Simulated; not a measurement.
## (GaP)2/(InP)16 zinc blende (001) superlattice on GaP

A (001) superlattice of 2 double layers of GaP and 16 of InP (both in the zinc blende type), in-plane lattice that of GaP; the cell holds Ga2P18In16.

These are PBE (plane waves to 420 eV, PAW) values and carry that method's errors. No spin–orbit coupling; PBE gaps are too small against experiment. Its k-point mesh 6×6×1, Fermi–Dirac width 0.01 eV.

```
Item                                                                                    Value
----------------------------------------------------------------------  ---------------------
period                                                                                56.82 Å
in-plane lattice vector                                                               3.894 Å
strain of bulk InP held on this lattice, in plane and along the normal  -7.59 %, then +7.70 %
PBE gap of the superlattice over the mesh and listed points off it                    0.51 eV
```

```xyz
36
Lattice="3.8939 0.0000 0.0000 0.0000 3.8939 0.0000 0.0000 0.0000 56.8206" Properties=species:S:1:pos:R:3 pbc="T T T"
Ga     0.0000     0.0000     0.0269
P      1.9469     0.0000     1.4050
Ga     1.9469     1.9469     2.7830
P      0.0000     1.9469     4.1463
In     0.0000     0.0000     5.7632
P      1.9469     0.0000     7.3653
In     1.9469     1.9469     8.9692
P      0.0000     1.9469    10.5732
In     0.0000     0.0000    12.1772
P      1.9469     0.0000    13.7811
In     1.9469     1.9469    15.3849
P      0.0000     1.9469    16.9885
In     0.0000     0.0000    18.5921
P      1.9469     0.0000    20.1956
In     1.9469     1.9469    21.7990
P      0.0000     1.9469    23.4023
In     0.0000     0.0000    25.0056
P      1.9469     0.0000    26.6089
In     1.9469     1.9469    28.2121
P      0.0000     1.9469    29.8153
In     0.0000     0.0000    31.4185
P      1.9469     0.0000    33.0217
In     1.9469     1.9469    34.6249
P      0.0000     1.9469    36.2282
In     0.0000     0.0000    37.8316
P      1.9469     0.0000    39.4350
In     1.9469     1.9469    41.0385
P      0.0000     1.9469    42.6420
In     0.0000     0.0000    44.2457
P      1.9469     0.0000    45.8495
In     1.9469     1.9469    47.4533
P      0.0000     1.9469    49.0574
In     0.0000     0.0000    50.6613
P      1.9469     0.0000    52.2652
In     1.9469     1.9469    53.8673
P      0.0000     1.9469    55.4843
```
